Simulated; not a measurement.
# Pressure series in AgRhO2

Consider AgRhO$_{2}$ (space group R-3m, No. 166; a = 3.106 Å, c = 18.852 Å (hexagonal axes); a model cell, its experimental status unchecked).

Cell and atoms are relaxed at each pressure.

Computed with PBE/PAW, no spin-orbit coupling.

Notes on the quantities. enthalpy: H = E + PV relative to the base's energy.

| change | enthalpy | lattice parameter a |
|---|---|---|
| base | – | 3.106 Å |
| pressure −2 GPa | -0.17 eV/atom | 3.124 Å |
| pressure −1 GPa | -0.08 eV/atom | 3.115 Å |
| pressure 3 GPa | +0.24 eV/atom | 3.080 Å |
| pressure 7 GPa | +0.56 eV/atom | 3.049 Å |
| pressure 15 GPa | +1.17 eV/atom | 2.992 Å |
| pressure 30 GPa | +2.26 eV/atom | 2.904 Å |
| pressure 50 GPa | +3.62 eV/atom | 2.810 Å |
| pressure 75 GPa | +5.20 eV/atom | 2.720 Å |
| pressure 100 GPa | +6.69 eV/atom | 2.650 Å |

Load acts through the strain it causes; cell and atoms are relaxed under it. Whether these cells are dynamically stable was not tested. No other phases were tried under pressure.
